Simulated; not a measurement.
DFT, HSE06, plane waves, the program's default PAW files: cubic fluorite ZrO2, atoms displaced (Zr4O8), 12 atoms. Basis and mesh were picked for this test and aren't claimed converged.

Input:
```yaml
crystal:
  lattice:
    - [5.09, 0.0, 0.0]
    - [0.0, 5.09, 0.0]
    - [0.0, 0.0, 5.09]
  atoms:
    - { symbol: Zr, position: [0.994469, 0.007338, 0.997757] }
    - { symbol: Zr, position: [0.992746, 0.494592, 0.497349] }
    - { symbol: Zr, position: [0.506379, 0.996139, 0.50063] }
    - { symbol: Zr, position: [0.496906, 0.495497, 0.011034] }
    - { symbol: O, position: [0.245539, 0.25761, 0.25642] }
    - { symbol: O, position: [0.757034, 0.74554, 0.745554] }
    - { symbol: O, position: [0.244694, 0.751179, 0.758635] }
    - { symbol: O, position: [0.743979, 0.258348, 0.248795] }
    - { symbol: O, position: [0.744651, 0.246777, 0.748038] }
    - { symbol: O, position: [0.244202, 0.746664, 0.255415] }
    - { symbol: O, position: [0.748893, 0.75349, 0.250164] }
    - { symbol: O, position: [0.251872, 0.248865, 0.752087] }
kpoints:
  mp_grid: { grid: [2, 2, 2] }
hamiltonian:
  xc: hse06
  pseudopotentials: { kind: paw }
scf:
  occupations: { method: fixed }
output:
  forces: true
```

```bash
OMP_NUM_THREADS=32 DFT_TIMINGS=1 dft run --backend cpu --threads 32 --max-ram 2250MiB --events-out run.ndjson --runs-dir run.runs --progress --plain run.yaml
```

The program reports k-points after symmetry: 8, bands at the start: 60, electrons: 96, plane waves at Γ: 2553, cutoff (eV): 420, FFT grid: 36×36×36, symmetry operations: 1.

Machine: one whole node, Arm Neoverse V2, 96 cores on 1 socket, no SMT, 1 L3 cache group.

On 32 threads this takes 8.2 s. Wall times, medians of two to five repeats, each run alone on the node (launch to exit). Processes are pinned to neighbouring cores unless said otherwise. The build: release build for Arm (Neoverse V2), one process with threads; another build can shift the numbers. Scratch files lie in a memory file system.

Problem. What should be changed to get the same answer (within 1.0 meV/atom in energy, 10 meV/Å in forces (largest component)) sooner? Keep to 32 cores.

Solution. Several could match; the one computed here: going from --max-ram 2250MiB to --max-ram 10140MiB, one of the fastest among the values tried that keep the result.

```diff
-OMP_NUM_THREADS=32 DFT_TIMINGS=1 dft run --backend cpu --threads 32 --max-ram 2250MiB --events-out run.ndjson --runs-dir run.runs --progress --plain run.yaml
+OMP_NUM_THREADS=32 DFT_TIMINGS=1 dft run --backend cpu --threads 32 --max-ram 10140MiB --events-out run.ndjson --runs-dir run.runs --progress --plain run.yaml
```

Time: 8.2 s to 3.5 s (2.3× as fast). The plan models 2.2 GiB in the first run and 3.1 GiB in the second, and the runs differ in these notices: slots_ram_shed, symmetrized_points_ram_capped. What the program resolved moves too: eigensolver slots from 3 to 8. These two results differ by: energy equal as printed, forces (largest component) equal as printed. Others tried: --max-ram 13700MiB (3.5 s); --max-ram 200GiB (3.5 s); --max-ram 7500MiB (3.5 s); --max-ram 5550MiB (3.5 s); --max-ram 4110MiB (3.6 s); --max-ram 3040MiB (5.2 s).
